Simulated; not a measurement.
Model: Si(111) 1x1 surface, 6 top atoms, 3 bilayers, bottom bilayer H-capped and fixed, every top atom capped by H; cell 11.5 x 6.6 Å; two neighbouring H replaced by OH; about 7 Å thick over the host's atoms, 18 atoms held. The numbers are results of PBE-D3(BJ) (plane waves to 420 eV, PAW), not measurements. Sampling: 1x2x1 k points. The slab states were run without spin polarisation. No spin-orbit coupling. A thicker slab, a larger cell or a denser mesh can move such energies by a tenth of an eV or more. Energies are static: no zero-point or thermal part. Each state was relaxed from one prepared geometry.

End state of this step: TMI exchanges a ligand with a surface O-H group and alkane forms. Atoms near the product:

```csv
atom,x (Å),y (Å),z (Å)
H(29),3.813,6.677,11.010
O(46),5.764,3.389,11.213
H(47),3.861,3.912,13.042
O(48),1.954,3.408,11.210
H(49),1.142,3.085,11.629
In(a0),6.728,2.616,12.856
C(a1),3.944,4.119,14.115
H(a2),3.770,3.203,14.692
H(a3),4.934,4.531,14.351
H(a4),3.192,4.867,14.390
C(a5),8.145,4.104,13.509
H(a6),7.850,4.497,14.489
H(a7),9.148,3.670,13.586
H(a8),8.147,4.909,12.767
C(a9),5.876,0.719,13.407
H(a10),4.987,0.903,14.024
H(a11),5.579,0.185,12.499
H(a12),6.599,0.123,13.975
```

### Question
What energy does it take to move CH4 into the gas, one a cell, with the surface relaxed behind it, and what are its closest contacts before it leaves?

### Answer
0.21 eV. Its closest contacts to the rest of the cell: H(a2)...H(a10) 2.69 Å, H(47)...O(46) 2.69 Å, H(47)...O(48) 2.69 Å.

Here TMI is trimethylindium.
